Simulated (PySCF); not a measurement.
PySCF 2.14.0, CAM-B3LYP/def2-svp: Si(CF3)(Cl)3 (FC(F)(F)[Si](Cl)(Cl)Cl), 8 atoms. The geometry is a generated start, not checked to be a minimum at this level.

```
Item                                       Value
-------------------------------  ---------------
task                                      energy
method                                 cam-b3lyp
basis                                   def2-svp
mol.max_memory                           7000 MB
mf.init_guess                    minao (default)
mf.DIIS                          CDIIS (default)
mf.diis_space                        8 (default)
mf.conv_tol                      1e-09 (default)
mf.grids.level                       3 (default)
basis functions (reference run)              128
grid points (reference run)               132728
```

```xyz
8

F      1.6646    -0.2812    -0.9893
C      0.9779    -0.0859     0.1514
F      1.5081     1.0085     0.7233
F      1.2914    -1.1183     0.9557
Si    -0.9646     0.0866    -0.1492
Cl    -1.1822     1.6877    -1.3202
Cl    -1.5289    -1.6096    -1.0366
Cl    -1.7663     0.3123     1.6649
```

The reference run uses exact four-centre integrals. Each setting ran once; only counts and results are compared.

Settings tried, all else as in the reference:
- density fitting, auxbasis = def2-universal-jfit
- density fitting, auxbasis = autoaux
- density fitting
- COSX exchange (sgx_fit, pjs) with fitted J, mf.with_df.grids_level_i = 1, mf.with_df.grids_level_f = 3
- COSX exchange (sgx_fit, pjs) with fitted J, mf.with_df.grids_level_i = 1, mf.with_df.grids_level_f = 1
- density fitting of J alone, exact K
- COSX exchange (sgx_fit, pjs) with fitted J, mf.with_df.grids_level_i = 1, mf.with_df.grids_level_f = 2 (default)
- COSX exchange (sgx_fit, pjs) with fitted J, mf.with_df.grids_level_i = 1, mf.with_df.grids_level_f = 4

### Question
Which of these stay within 0.10 meV/atom in energy of the reference run?

### Answer
Within it: density fitting, auxbasis = autoaux. Outside: density fitting; COSX exchange (sgx_fit, pjs) with fitted J, mf.with_df.grids_level_i = 1, mf.with_df.grids_level_f = 2 (default); COSX exchange (sgx_fit, pjs) with fitted J, mf.with_df.grids_level_i = 1, mf.with_df.grids_level_f = 1; COSX exchange (sgx_fit, pjs) with fitted J, mf.with_df.grids_level_i = 1, mf.with_df.grids_level_f = 3; COSX exchange (sgx_fit, pjs) with fitted J, mf.with_df.grids_level_i = 1, mf.with_df.grids_level_f = 4; density fitting of J alone, exact K; density fitting, auxbasis = def2-universal-jfit.

```tsv
setting	energy against the reference
density fitting, auxbasis = autoaux	−0.062 meV/atom
density fitting	−0.15 meV/atom
COSX exchange (sgx_fit, pjs) with fitted J, mf.with_df.grids_level_i = 1, mf.with_df.grids_level_f = 2 (default)	−0.43 meV/atom
COSX exchange (sgx_fit, pjs) with fitted J, mf.with_df.grids_level_i = 1, mf.with_df.grids_level_f = 1	−0.52 meV/atom
COSX exchange (sgx_fit, pjs) with fitted J, mf.with_df.grids_level_i = 1, mf.with_df.grids_level_f = 3	−0.52 meV/atom
COSX exchange (sgx_fit, pjs) with fitted J, mf.with_df.grids_level_i = 1, mf.with_df.grids_level_f = 4	−0.54 meV/atom
density fitting of J alone, exact K	−0.54 meV/atom
density fitting, auxbasis = def2-universal-jfit	+5000 meV/atom
```

Total energies are compared; such shifts often cancel in part in energy differences. sgx_fit (COSX, pjs=True) fits J as well, so its difference is the sum of the grid's shift in exchange and the fit's in Coulomb. def2-universal-jfit is made for Coulomb alone and misses functions that exchange needs. Also tried and not ranked: density fitting, auxbasis = def2-universal-jkfit (same energy as a listed run). The tolerance is a choice made for this comparison.
